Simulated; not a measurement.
**The (110) surface of bcc Ta in its 1x1 cell, outermost plane spacing 2.35 Å in the ideal cut**

Level of theory: PBE (plane waves to 420 eV, PAW).

Model: 7-atom slab, 14.1 Å thick at the start, 14x14x1 mesh, Fermi-Dirac 0.1 eV, dipole correction, all atoms relaxed; held to the start's symmetry, so lower structures may exist; no spin, no spin-orbit, no U.

- surface energy (mean of both faces) = 2.37 J/m²
- surface energy before relaxation = 2.43 J/m²
- work function of the top face = 4.73 eV
- energy released by relaxation = 0.052 eV
- cost = about 120 core-seconds (a rough figure)
